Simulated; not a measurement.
We consider antifluorite Li2Te, described by BLYP (PAW).

Numerical settings: plane-wave cutoff 520 eV, 10×10×10 k mesh, Fermi–Dirac smearing 0.01 eV, scalar-relativistic PAW data made under PBE.

The cell has the measured lattice: a = 6.517 Å, b = 6.517 Å, c = 6.517 Å, α = 90.00°, β = 90.00°, γ = 90.00°.

### Question
Predict the band gap and smallest direct gap on the k points sampled.

### Answer

* **band gap**: 2.76 eV
* **smallest direct gap on the k points sampled**: 3.37 eV

Note: cell and atoms aren't relaxed at this level (pressure 1.1 GPa).

Spin–orbit coupling is not included; with these elements it can move the gap by several tenths of an eV or more.

The computed numbers hold no vibrational or temperature effects.

The program is a first-principles code.
